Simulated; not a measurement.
Functionals compared on SiH3 on the 1x1 (111) surface of fcc Cu, one in a 2x2 cell, started at the site 'bridge Cu-Cu (span 2.6 Å)', in the program (plane waves, PAW). The structure was relaxed with PBE; the other rows are single points on it, each with its references at the same level. Cutoff 420 eV (500 eV for r2SCAN).

Slab: 20 atoms, 6.2 Å thick at the start under the adsorbate (thin: gaps and levels are the slab's own); k 6x6x1, smearing 0.1 eV, dipole-corrected; 8 atoms held, the rest relaxed; no symmetry held; spin-polarised, no spin-orbit, no U, no dispersion correction. The starting moment vanished. At the end it is bonded to 3 Cu. In PBE it is, or lies within 0.03 eV of, the lowest of the starts that converged. These notes are the PBE run's. r2SCAN: The program's check for a lower electronic state was not made. Adsorption energies are against SiH4(g) − ½ H2(g). A negative adsorption energy means that the adsorbate is more stable on the surface than in its reference.

| functional | adsorption energy (eV) | work function of the top face (eV) | change of the work function (eV) | magnetic moment of the cell (μB) | rough cost of the single point |
|---|---|---|---|---|---|
| PBE | -0.31 | 4.60 | -0.17 | 0.00 | – |
| RPBE | (withheld) | (withheld) | (withheld) | 0.00 | very roughly 11 core-minutes |
| r2SCAN | -0.52 | 4.64 | -0.17 | 0.00 | very roughly 22 core-minutes |

Task: Some entries are withheld; supply them.

Result: 
- RPBE, adsorption energy (eV): 0.03
- RPBE, work function of the top face (eV): 4.53
- RPBE, change of the work function (eV): -0.08

The program is a code for electronic structure.
